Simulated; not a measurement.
Start from Se (space group P3_121, No. 152; a = 4.0391 Å, c = 5.1204 Å; made of chains). Axes: x lies along a and z along c of the hexagonal cell.

Modification: the symmetric strain tensor [-0.0190 0.0027 0.0019; 0.0027 0.0129 -0.0034; 0.0019 -0.0034 -0.0270], atoms relaxed at fixed cell.

Levels (PAW, earlier PAW set): PBEsol (420 eV, no spin-orbit coupling); r2SCAN (500 eV, scalar-relativistic without spin-orbit coupling).

The geometry is relaxed with PBEsol.

| Item | Value |
|---|---|
| PBEsol lowest conduction level above the VBM at special points | Y 0.48 eV; U₂ 1.20 eV; X 1.24 eV; Γ 1.34 eV |
| PBEsol pressure | 1.74 GPa |
| PBEsol gap character | indirect, k = (1/3, 0.222, 0.429) in the run's primitive reciprocal basis → Y |

What does r2SCAN give at this geometry for the lowest conduction level above the VBM at special points, pressure and gap character?

The lowest conduction level above the VBM at special points becomes Y 0.74 eV; U₂ 1.46 eV; X 1.49 eV; Γ 1.53 eV (PBEsol: Y 0.48 eV; U₂ 1.20 eV; X 1.24 eV; Γ 1.34 eV); the pressure rises by 2.058 GPa to 3.79 GPa; the gap character stays indirect, k = (1/3, 0.222, 0.429) in the run's primitive reciprocal basis → Y.

Single points use the geometry relaxed with PBEsol. Their cutoffs differ, which shifts pressures a little. No phonon test of stability was made. No dispersion term is included in the PBEsol runs. Labels are those of the standard path for the cell's own space group.
